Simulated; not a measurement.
The reference is Re in the hcp (Mg type) structure (space group P6_3/mmc, No. 194; relaxed with 0.1 eV smearing).

```xyz
2
Lattice="2.7764 0.0000 0.0000 -1.3882 2.4045 0.0000 0.0000 0.0000 4.4809" Properties=species:S:1:pos:R:3 pbc="T T T"
Re     1.3882     0.8015     3.3607
Re     0.0000     1.6030     1.1202
```

Cartesian axes are those of the cell as printed.

Calculations: PBE, no spin-orbit coupling.

Before the change:

| Item | Value |
|---|---|
| Shortest interatomic distance | 2.755 Å |

The change: uniaxial strain ε_xx = −3.00 %, all other strain components held at zero, atoms relaxed at fixed cell.

Problem. What does the calculation give for the energy relative to the base and shortest interatomic distance after the change?

Solution. The energy rises by 28 meV/atom; the shortest interatomic distance drops by 0.062 Å to 2.693 Å.

Stability against distortions was not tested. All final runs are without spin polarisation.
